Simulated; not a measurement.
A bare Mg wire along [0001], 13 atoms a period, relaxed period 4.847 Å, atoms relaxed at each strain.

```
strain  energy (meV a period)  axial force (nN)
------  ---------------------  ----------------
-0.015                  +20.3             -0.90
+0.015                  +17.1             +0.76
```

The numbers are results of PBE (plane waves to 420 eV, PAW), not measurements. Mesh 1×1×12. No spin polarisation. One-dimensional cell, images about 11 Å apart. An idealised model, cut from the bulk lattice. It keeps the symmetry and period of its start, so it need not be a minimum against all distortions. Buckling under compression is shut out by symmetry and the short period. Energies are free energies at a Fermi–Dirac width of 0.05 eV, from the unstrained cell.

Largest distance between nuclei across the axis 6.7 Å.

Q: Work out the axial stiffness dF/dε in two ways, and what it means for a modulus.

A: From the forces: (+0.76 − (-0.90))/0.030 = 55.3 nN. From the energies: (E₊ + E₋)/(ε² c) = 0.0374 eV/(0.015² × 4.847 Å) = 34.29 eV/Å = 54.9 nN. The two agree to within 1 %. A modulus needs an area, which is a convention at this size: a disc as wide as the nuclei (6.7 Å) gives 157 GPa, one 2.5 Å wider 83 GPa.
